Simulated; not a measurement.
## A self-consistent single point of ZnS (P6_3mc, 28 atoms in the cell) with the unnamed code

Computed with PBE, PAW files (plane waves; the unnamed code).

The input file:

Unnamed-code input:
```yaml
# ZnS
crystal:
  lattice:
    - [3.807480, 0.000000, 0.000000]
    - [-1.903740, 3.297374, 0.000000]
    - [0.000000, 0.000000, 43.595730]
  atoms:
    - { symbol: Zn, position_ang: [1.903742, 1.099124, 3.117095] }
    - { symbol: Zn, position_ang: [-0.000002, 2.198250, 24.914960] }
    - { symbol: Zn, position_ang: [0.000000, 0.000000, 28.027695] }
    - { symbol: Zn, position_ang: [0.000000, 0.000000, 6.229830] }
    - { symbol: Zn, position_ang: [-0.000002, 2.198250, 34.253165] }
    - { symbol: Zn, position_ang: [1.903742, 1.099124, 12.455300] }
    - { symbol: Zn, position_ang: [0.000000, 0.000000, 15.572395] }
    - { symbol: Zn, position_ang: [0.000000, 0.000000, 37.370260] }
    - { symbol: Zn, position_ang: [1.903742, 1.099124, 40.482995] }
    - { symbol: Zn, position_ang: [-0.000002, 2.198250, 18.685130] }
    - { symbol: Zn, position_ang: [-0.000002, 2.198250, 9.342565] }
    - { symbol: Zn, position_ang: [1.903742, 1.099124, 31.140430] }
    - { symbol: Zn, position_ang: [-0.000002, 2.198250, 0.000000] }
    - { symbol: Zn, position_ang: [1.903742, 1.099124, 21.797865] }
    - { symbol: S, position_ang: [-0.000002, 2.198250, 21.013142] }
    - { symbol: S, position_ang: [1.903742, 1.099124, 42.811007] }
    - { symbol: S, position_ang: [-0.000002, 2.198250, 2.336731] }
    - { symbol: S, position_ang: [1.903742, 1.099124, 24.134596] }
    - { symbol: S, position_ang: [1.903742, 1.099124, 14.792031] }
    - { symbol: S, position_ang: [-0.000002, 2.198250, 36.589896] }
    - { symbol: S, position_ang: [0.000000, 0.000000, 17.904766] }
    - { symbol: S, position_ang: [0.000000, 0.000000, 39.702631] }
    - { symbol: S, position_ang: [1.903742, 1.099124, 33.472801] }
    - { symbol: S, position_ang: [-0.000002, 2.198250, 11.674936] }
    - { symbol: S, position_ang: [0.000000, 0.000000, 8.562201] }
    - { symbol: S, position_ang: [0.000000, 0.000000, 30.360066] }
    - { symbol: S, position_ang: [1.903742, 1.099124, 5.449466] }
    - { symbol: S, position_ang: [-0.000002, 2.198250, 27.247331] }
basis:
  ecutwfc: 420.0 eV
kpoints:
  mp_grid:
    grid: [7, 7, 1]
hamiltonian:
  xc: pbe
  pseudopotentials:
    paw: { folder: ./paw }
    kind: paw
scf:
  occupations:
    method: fixed
output:
  forces: true
  eigenvalues: true
  stress: true
```

Log, with long lists cut:

```
WARN the atoms were moved onto the symmetric positions of the space group found under crystal.symmetry.tolerance 1.0e-5 (fractional …
WARN dft: RAYON_NUM_THREADS=1 ignored (pool sized by the plan → 1); use --threads N
Pseudopotentials: kind: paw
Pseudopotential: Zn, paw, valence charge 12
Pseudopotential: S, paw, valence charge 6
Crystal: 28 atoms, lattice volume = 547.331 Å³
Basis set: ecut = 420 eV, 10717 PW (Γ), exchange–correlation on 54×54×600 points (8 copies of the dense FFT grid, shifted against one another)
Bands: 154, of which v1, the nominal top of the filled ones, is band 126 counted from 1 (125 counted from 0)
Symmetry: 12 space group operations
Space group: P63mc (ITA 186), of the structure as read, at distance tolerance 8.2e-5 Å
k-points: 8 of 49
Initial density: superposition of atomic densities (chi_scale 0.1, normalization cell, long waves kept (reshape's long-wave potential 0.00 eV rms))
Initial wavefunctions: pseudopotential atomic-orbital guess
Eigensolver: davidson
Functional: x = pbe(κ = 0.804, μ = 0.2195149727645171), c = pbe(β = 0.06672455060314922)
SCF iter   1: F=—  HF=-59119.492932 eV  |F-HF|=—  |Δ(HF+E_count)|=         —  Δρ=4.11e-2  dr2=5.69e0  ethr=3.10e-3  ⟨swp⟩=4.9  Hψ=4915  notcnv=0  defer=176
all-band conjugate gradients solve this SCF's bands
preconditioner: auto → Resta (q_TF=auto, 2.397 Å⁻¹)
SCF iter   2: F=—  HF=-59118.346703 eV  |F-HF|=—  |Δ(HF+E_count)|=    1.15e0  Δρ=1.64e-2  dr2=1.25e0  ethr=2.26e-3  ⟨swp⟩=2.0  Hψ=2300  notcnv=0  defer=194
SCF iter   3: F=—  HF=-59118.208612 eV  |F-HF|=—  |Δ(HF+E_count)|=   1.38e-1  Δρ=1.09e-2  dr2=4.25e-1  ethr=4.95e-4  ⟨swp⟩=2.0  Hψ=1981  notcnv=0  defer=198
SCF iter   4: F=—  HF=-59118.139360 eV  |F-HF|=—  |Δ(HF+E_count)|=   6.93e-2  Δρ=3.24e-3  dr2=3.86e-2  ethr=1.69e-4  ⟨swp⟩=2.0  Hψ=2336  notcnv=0  defer=208
SCF iter   5: F=—  HF=-59118.162612 eV  |F-HF|=—  |Δ(HF+E_count)|=   2.33e-2  Δρ=4.98e-4  dr2=1.72e-3  ethr=1.53e-5  ⟨swp⟩=2.8  Hψ=2004  notcnv=0  defer=208
SCF iter   6: F=—  HF=-59118.165798 eV  |F-HF|=—  |Δ(HF+E_count)|=   3.19e-3  Δρ=2.62e-4  dr2=3.99e-4  ethr=6.84e-7  ⟨swp⟩=2.0  Hψ=2039  notcnv=0  defer=208
SCF iter   7: F=—  HF=-59118.166413 eV  |F-HF|=—  |Δ(HF+E_count)|=   6.14e-4  Δρ=8.87e-5  dr2=1.99e-5  ethr=1.58e-7  ⟨swp⟩=2.0  Hψ=2069  notcnv=0  defer=208
SCF iter   8: F=—  HF=-59118.166321 eV  |F-HF|=—  |Δ(HF+E_count)|=   9.17e-5  Δρ=8.03e-5  dr2=1.69e-5  ethr=7.89e-9  ⟨swp⟩=2.0  Hψ=2064  notcnv=0  defer=178
SCF iter   9: F=—  HF=-59118.166315 eV  |F-HF|=—  |Δ(HF+E_count)|=   6.12e-6  Δρ=1.52e-5  dr2=8.44e-7  ethr=6.72e-9  ⟨swp⟩=2.0  Hψ=1955  notcnv=0  defer=178
SCF iter  10: F=-59118.166316 eV  HF=-59118.166316 eV  |F-HF|=1.83e-7  |Δ(HF+E_count)|=   9.08e-7  Δρ=3.47e-6  dr2=8.26e-8  ethr=3.97e-11  ⟨swp⟩=20.5  Hψ=10420  notcnv=0
SCF 1 converged in 10 iterations: F = -59118.166316 eV  dr2 = 8.26e-8
SCF converged after 10 iterations
Free energy (F): -59118.166316 eV
Harris-Foulkes:  -59118.166316 eV  (|F-HF|=1.83e-7)
Internal energy: -59118.166316 eV  (E = F + TS)
E sigma→0 (E₀):  -59118.166316 eV
Fermi energy:    5.895067 eV
--- Per-component energies (eV) ---
  E_band       = 89.021042
  E_kinetic    = 3550.289043
  E_local      = -31668.848850  (includes V_loc(G=0)·N_el)
  E_nonlocal   = 11965.684258
  E_hartree    = 12068.183075
  E_xc         = -2345.422925
  E_vxc        = -1875.556514  (∫ρ·V_xc dr)
  E_paw        = -35090.249143  (= ΣΔE_a)
  E_vpaw       = -6018.914167  (= ΣTr[D̂ρ^β])
  E_aug_tail   = -0.003516  (compensation charges beyond the density's cutoff)
  E_ewald      = -17597.798257
  E_smearing   = -0.000000  (= −TS)
  E_closure    = 0.000000  (closes the sum)
  Σ components = -59118.166316   (vs F -59118.166316, Δ=0.00e0)
--- Forces (eV/Å), atoms counted from 1 ---
  atom   1  Zn     0.00000000     0.00000000     0.00346204
  atom   2  Zn     0.00000000    -0.00000000     0.00346204
  atom   3  Zn     0.00000000    -0.00000000    -0.00563355
  atom   4  Zn     0.00000000     0.00000000    -0.00563355
  atom   5  Zn    -0.00000000    -0.00000000     0.01958211
  atom   6  Zn     0.00000000     0.00000000     0.01958211
   [... 17 lines left out ...]
  atom  24  S      0.00000000    -0.00000000     0.01001157
  atom  25  S      0.00000000    -0.00000000     0.00520341
  atom  26  S      0.00000000     0.00000000     0.00520341
  atom  27  S      0.00000000    -0.00000000     0.00131788
  atom  28  S     -0.00000000     0.00000000     0.00131788
  max |Σ_I F_I| component: 3.07e-5 eV/Å
--- Stress (GPa, compression-positive) ---
        2.347926       0.000000       0.000000
       -0.000000       2.347926       0.000000
        0.000000       0.000000       2.278356
  P = ⅓ Tr σ = 2.3247 GPa (23.247 kbar)
  The stress holds the Pulay correction. Without it, at fixed plane waves, as pw.x and ABINIT print it: P = 2.2462 GPa
--- Band table (eV; the first three rows and the last of 8) ---
  k-point 0: bands = ["-7.3261", "-7.2871", "-7.2854", "-7.1756", "-7.1673", "-6.9984", "-6.9944", "-6.7899", "-6.7852", "-6.5864", "-6.5806", "-6.4328", "-6.4307", "-6.3752", "-0.4876", "-0.4872", "-0.4846", "-0.4843", "-0.4809", "-0.4809", [...]
  k-point 1: bands = ["-7.1876", "-7.1508", "-7.1489", "-7.0453", "-7.0370", "-6.8782", "-6.8743", "-6.6830", "-6.6783", "-6.4940", "-6.4882", "-6.3523", "-6.3502", "-6.2994", "-0.5100", "-0.5081", "-0.4954", "-0.4918", "-0.4796", "-0.4775", [...]
  k-point 2: bands = ["-6.8304", "-6.8007", "-6.7983", "-6.7155", "-6.7071", "-6.5812", "-6.5775", "-6.4286", "-6.4237", "-6.2843", "-6.2783", "-6.1778", "-6.1761", "-6.1389", "-0.5339", "-0.5294", "-0.5114", "-0.4982", "-0.4758", "-0.4582", [...]
  k-point 7: bands = ["-6.2611", "-6.2524", "-6.2492", "-6.2260", "-6.2182", "-6.1832", "-6.1798", "-6.1397", "-6.1357", "-6.1024", "-6.0957", "-6.0737", "-6.0720", "-6.0637", "-0.4043", "-0.4033", "-0.3848", "-0.3803", "-0.3789", "-0.3786", [...]
```

The run converged in 10 iterations.

The starting cell comes from a database of computed structures (which also holds hypothetical and non-ambient phases and stackings), without a prior relaxation at this level. The unnamed code's pressure includes its estimate of the finite-basis (Pulay) stress.

Cost on one core of a shared machine: roughly 90 s.
